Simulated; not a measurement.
# Li2O: pressure series

Base system: Li2O in the anti-CdI2 type structure (space group P-3m1, No. 164; a = 3.0530 Å, c = 3.4599 Å).

Cell and atoms are relaxed at each pressure.

Level of theory: Kohn–Sham DFT with the PBE-D3(BJ) functional, run with PAW and 420 eV plane waves, no SOC.

Two rows of this table had their results exchanged by mistake.

```
pressure     volume per atom (Å³)  shortest distance (Å)  band gap
-----------  --------------------  ---------------------  --------
P = −2 GPa                  10.39                  1.906   2.10 eV
P = −1 GPa                   9.72                  1.897   2.37 eV
P = 3 GPa                    8.52                  1.871   3.07 eV
P = 7 GPa                    7.88                  1.852   3.50 eV
P = 15 GPa                   7.09                  1.823   4.20 eV
P = 30 GPa                   6.24                  1.785   4.61 eV
P = 50 GPa                   4.63                  1.691   5.37 eV
P = 75 GPa                   5.01                  1.716   5.06 eV
P = 100 GPa                  5.56                  1.749   4.78 eV
```

Task: Which two?

Result: The rows for P = 50 GPa and P = 100 GPa: the volume has to fall steadily with pressure, so 5.56 Å³ belongs to P = 50 GPa and 4.63 Å³ to P = 100 GPa.

Each relaxation kept the symmetry of its starting cell; stability was not tested. The cell may lie outside the range where this phase exists. Li2O in this structure type is a model phase that may not exist.
